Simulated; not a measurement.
Base system: GaAs in the zinc blende structure (space group F-43m, No. 216; a = 5.659 Å).

Modification: full substitution Ga → Al, then cell and atoms are relaxed.

Levels (PAW, earlier PAW set): PBEsol (420 eV, no SOC); PBEsol+SOC (420 eV, spin-orbit coupling included).

The geometry is relaxed with PBEsol.

* **PBEsol smallest direct gap**: 1.91 eV
* **PBEsol electron mass**: 0.86 mₑ along k, 0.23 mₑ across (at X)
* **PBEsol width of the top valence band**: 2.82 eV
* **PBEsol valence-band top at Γ**: 0.00, 0.00, 0.00 eV

With PBEsol+SOC at the same geometry, the smallest direct gap decreases by 0.10 eV (1.91 eV → 1.81 eV); the electron mass remains 0.86 mₑ along k, 0.23 mₑ across (at X); the width of the top valence band grows by 0.09 eV (2.82 eV → 2.91 eV); the valence-band top at Γ (three highest Kramers pairs, from the VBM) changes from 0.00, 0.00, 0.00 eV to 0.00, 0.00, -0.30 eV. The threefold valence maximum splits by Δso ≈ 0.30 eV.

Single points use the geometry relaxed with PBEsol. The spin-orbit shifts are approximate. Masses are band curvatures over ±0.01 Å⁻¹ around the edge. Along k means along the line from Γ to the band edge. No phonon test of stability was made.
